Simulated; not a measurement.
One structure in several materials: (100) film, 3 layers, bare. Model cells with vacuum, each cut from its own PBE crystal and relaxed in the symmetry of the start; in-plane lattice held, smallest surface cell. Spin was allowed only where a name says so.

Candidates: PbSe (rock salt); CaO (rock salt); PbS (rock salt); NaF (rock salt). Spin-orbit coupling is left out.

Question: Put the candidates in order of gap, lowest first, for PBE.

Answer: PbSe (rock salt) (0.79 eV), PbS (rock salt) (1.0 eV), CaO (rock salt) (2.8 eV), NaF (rock salt) (5.6 eV)
